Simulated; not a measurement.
Consider this model of amorphous Al₂₈O₄₂Ti.

```xyz
71
Lattice="9.1923 0.0000 0.0000 0.0000 9.1923 0.0000 0.0000 0.0000 9.1923" Properties=species:S:1:pos:R:3 pbc="T T T"
Al     0.9817     6.7083     4.3282
Al     8.3341     6.0766     6.7670
Al     1.3608     0.4403     5.2281
Al     4.8154     3.2425     5.1996
Al     4.3155     4.6985     8.2076
Al     0.0034     3.9086     2.0848
Al     2.4909     2.7027     0.6954
Al     0.8571     5.3355     8.7371
Al     6.7344     1.9900     2.4953
Al     7.9049     1.1679     6.6857
Al     7.6643     8.8370     4.2593
Al     5.2112     0.4019     5.3426
Al     8.3092     6.8777     1.8411
Al     0.8295     8.5148     8.5176
Al     0.5170     3.5790     5.3188
Al     3.7352     7.9303     4.1688
Al     7.1614     4.6589     3.9753
Al     6.8198     8.3222     8.5181
Al     5.0508     1.8059     7.9696
Al     7.3127     3.6654     8.8325
Al     1.0402     2.0134     7.8685
Al     2.5578     2.1300     3.3939
Al     2.7709     6.9165     1.3345
Al     3.4701     5.1633     3.2691
Al     5.8285     5.8846     1.2392
Al     0.3856     0.5078     1.9149
Al     4.5944     0.5267     2.2678
Al     3.8185     8.1363     7.8551
O      4.2420     6.1998     4.4829
O      4.1330     5.5935     1.6531
O      4.2914     8.2451     6.1374
O      3.9218     2.9501     8.7143
O      8.7368     3.8213     3.8083
O      1.6879     0.4919     7.1653
O      1.9970     6.1305     2.9517
O      8.3981     4.7603     7.9865
O      1.7254     2.3061     5.0645
O      6.9119     7.2381     7.1157
O      9.0222     2.5661     6.6696
O      6.8013     7.3532     0.8085
O      8.8797     9.1635     5.5406
O      3.8201     8.0754     2.3134
O      1.4251     0.6998     3.2850
O      3.9903     0.6853     4.0478
O      6.8005     1.0959     5.3330
O      0.6039     5.4024     5.5612
O      8.2501     0.1438     8.1723
O      7.0834     5.5074     5.4853
O      6.1315     3.2239     3.8906
O      5.8983     4.6724     9.1515
O      7.9958     0.7423     2.7891
O      5.9802     8.1366     4.3914
O      4.8403     4.5179     6.4519
O      1.4909     3.5912     8.5904
O      1.0935     1.3100     0.3859
O      1.6477     3.3323     2.1810
O      2.5801     8.0635     9.0882
O      0.4569     6.8915     7.7898
O      0.2520     8.1238     1.1075
O      6.7368     2.2826     7.8994
O      6.9752     5.6058     2.5328
O      0.0235     5.4358     1.1995
O      5.1938     0.0472     8.4438
O      2.0669     7.9711     4.9022
O      8.6727     7.3565     3.5755
O      3.5716     3.5840     3.9760
O      3.4578     1.7550     1.8062
O      7.7973     3.0281     1.3108
O      4.5430     1.8354     6.2716
O      4.4744     6.4851     7.8693
Ti     5.4202     6.4224     6.0654
```

All values below come from PBE, scalar-relativistic without spin-orbit coupling or spin polarisation (plane waves to 420 eV, PAW). The usual formal charges leave 4 electrons over, so the level spacing at the Fermi energy parts defect or band states and needn't be the band gap.

The cell was made by melting and quenching with the CHGNet potential and then relaxed with DFT. O atoms were pushed apart under 1.9 Å during the dynamics, to hinder bonds among them. The hot cell started wider than the set density and was brought back towards it in steps. It is the lowest in DFT energy of 2 quenches. It is a model cell: composition and starting density were chosen by hand, and all elements were melted together. No dispersion term was used. Its density started from a set value of 3.15 and ended at 3.15 g/cm³. The simulated quench (nominally 410 K/ps over its main leg) is rapid and tends to freeze in more defects than a deposited or slowly cooled glass has. A cell of this size samples the disorder only roughly. The volume was held where the preparation left it, at a PBE pressure of 2.5 GPa. Stress components on the final sampling reach 5.3 GPa. On a 2×2×2 Γ-centred mesh force components of up to 0.28 eV/Å stay, since the relaxation ran on the zone centre alone.

Neighbours within Al-Al 2.66 Å, Al-O 2.38 Å, Al-Ti 2.89 Å, O-O 1.58 Å, O-Ti 2.49 Å, Ti-Ti 3.12 Å count as bonded. Two cations that share two anions don't count as bonded, nor two that share one unless they lie closer than Al-Al 2.59 Å, Al-Ti 2.81 Å, Ti-Ti 3.04 Å.

Question: Give the coordination numbers, mean bond lengths and angles.

Answer: 
| Property | Value |
|---|---|
| Mean coordination of Al by anions | 4.39 (2 with 3, 16 with 4, 7 with 5, 3 with 6); 2 of these atoms share one close contact with each other besides |
| Mean coordination of O | 3.10 (38 with 3, 4 with 4) |
| Mean coordination of Ti by anions | 7.00 (1 with 7) |
| Mean Al-O bond | 1.846 Å (spread 0.093 Å, 123 counted) |
| Mean O-Ti bond | 2.091 Å (spread 0.159 Å, 7 counted) |
| Mean Al-Al close contact | 2.602 Å (spread 0.000 Å, 1 counted) |
| Bond angle at Al | mean 107.2°, spread 23.6° |
| Bond angle at O | mean 115.8°, spread 17.1° |
| Bond angle at Ti | mean 101.2°, spread 28.8° |

Question: Which atoms depart from the most common coordination of their element?

Answer: Al9 and Al27 have 3 O neighbours each, besides a close contact with each other (2.602 Å); Al2 has 5 (O36 1.80 Å, O58 1.85 Å, O38 1.87 Å, O48 1.88 Å, O46 2.01 Å); Al3 has 5 (O41 1.77 Å, O64 1.83 Å, O37 1.91 Å, O43 1.96 Å, O34 1.97 Å); Al7 has 5 (O67 1.75 Å, O56 1.82 Å, O54 1.86 Å, O32 1.87 Å, O55 2.00 Å); Al10 has 5 (O45 1.75 Å, O39 1.79 Å, O47 1.84 Å, O41 1.92 Å, O60 2.02 Å); Al11 has 5 (O41 1.80 Å, O52 1.83 Å, O51 1.86 Å, O65 1.92 Å, O45 2.00 Å); Al12 has 5 (O45 1.73 Å, O44 1.80 Å, O31 1.82 Å, O69 1.83 Å, O52 1.90 Å); Al13 has 5 (O62 1.82 Å, O65 1.84 Å, O59 1.84 Å, O40 1.89 Å, O61 1.97 Å); Al14 has 6 (O58 1.82 Å, O57 1.90 Å, O59 1.91 Å, O47 1.98 Å, O34 1.98 Å, O55 2.27 Å); Al16 has 6 (O64 1.82 Å, O29 1.83 Å, O42 1.86 Å, O44 1.97 Å, O31 2.07 Å, O52 2.27 Å); Al22 has 6 (O43 1.83 Å, O67 1.86 Å, O66 1.87 Å, O37 1.87 Å, O56 1.94 Å, O44 2.14 Å); O31 has 4 (Al28 1.78 Å, Al12 1.82 Å, Al16 2.07 Å, Ti71 2.15 Å); O44 has 4 (Al12 1.80 Å, Al27 1.89 Å, Al16 1.97 Å, Al22 2.14 Å); O52 has 4 (Al11 1.83 Å, Al12 1.90 Å, Al16 2.27 Å, Ti71 2.46 Å); O55 has 4 (Al21 1.85 Å, Al26 1.87 Å, Al7 2.00 Å, Al14 2.27 Å).
